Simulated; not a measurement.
The reference is Ge in the diamond structure (space group Fd-3m, No. 227; a = 5.622 Å).

Structures relaxed with the program, LDA, PAW, cutoff 420 eV, no spin-orbit coupling.

Base:

Simulated powder pattern, Cu Kα1, λ = 1.54056 Å (kinematic, ideal powder, no thermal factors, no anomalous dispersion; the 10 strongest lines at most, above 2 %, up to 2θ = 90°):

```tsv
2θ (°)	I/Imax (%)	hkl
27.45	100	(111)
45.60	75	(220)
54.05	45	(311)
66.46	12	(400)
73.34	18	(331)
84.32	24	(422)
```

Now apply this change: an isotropic linear strain of −1.00 %; the atoms relax in the strained cell.

Q: How do the reflections move or split?

A: 
Simulated powder pattern, Cu Kα1, λ = 1.54056 Å (kinematic, ideal powder, no thermal factors, no anomalous dispersion; the 10 strongest lines at most, above 2 %, up to 2θ = 90°):

| 2θ (°) | I/Imax (%) | hkl |
|---|---|---|
| 27.74 | 100 | (111) |
| 46.09 | 74 | (220) |
| 54.64 | 44 | (311) |
| 67.22 | 12 | (400) |
| 74.20 | 17 | (331) |
| 85.37 | 24 | (422) |

The indices refer to the base's conventional cell; one index is shown for lines that coincide.

Stability against distortions was not tested.
